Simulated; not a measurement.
BeS under load (space group I-4m2), PBEsol with spin-orbit coupling, rigid bands run with an electronic-structure code. Condition of this run: biaxial stress xx = yy = 2 GPa (compression positive) (the target of the relaxation). Band gap 2.75 eV, N_c = 1.29e19 cm⁻³ and N_v = 2.13e19 cm⁻³ at 300 K, conductivity masses along z (a = (0.00, 2.39, 2.44) Å; b = (2.39, 0.00, 2.44) Å; c = (2.39, 2.39, 0.00) Å) of 0.291 mₑ (electrons) and 0.728 mₑ (holes). Take k_BT = 0.02585 eV.

Question: Find the intrinsic carrier density and the intrinsic Fermi level.

Answer: n_i = √(N_c N_v) exp(−E_g/2k_BT) = 1.66e19 × exp(−53.19) = 1.3e-4 cm⁻³. The level lies (k_BT/2) ln(N_v/N_c) = 6 meV from mid-gap (positive towards the conduction band). Each 0.1 eV added to the gap lowers n_i by a factor of 6.9.

Question: A film of it is 2 nm thick, with its normal along the direction named. Estimate the confinement energies in an infinite well.

Answer: ħ²π²/(2m t²) = 0.376 eV·nm²/(m/mₑ × t²) gives 323 meV for electrons and 129 meV for holes, so the gap would widen to about 3.20 eV. Finite barriers and nonparabolic bands lower this, and with several valleys or bands the heaviest mass along the normal sets the lowest level, not this average.

Question: What thermal injection velocity √(2k_BT/πm) limits a ballistic channel along the direction named?

Answer: 9.97e6 cm/s for electrons and 6.31e6 cm/s for holes, a ratio of √(m_h/m_e) = 1.58, for dilute carriers.

Rigid bands with the computed gap; masses take one relaxation time for all states.
